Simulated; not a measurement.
The reference is NaF in the rock salt structure (space group Fm-3m, No. 225; a = 4.7012 Å). Axes: x, y, z lie along the cube axes.

Method: PBE, PAW, 420 eV (without spin-orbit coupling).

Base values:

- Volume per atom = 12.99 Å³

Modification: compressive biaxial strain of 1.00 % in the plane normal to [001], as in epitaxy on a mismatched substrate; the out-of-plane cell vector and the atoms relax.

Problem. What happens to the volume per atom and energy relative to the base?

Solution. The volume per atom shrinks by 0.195 Å³ (12.99 Å³ → 12.79 Å³); the energy goes up by 0.9 meV/atom.

Stability against distortions was not tested.
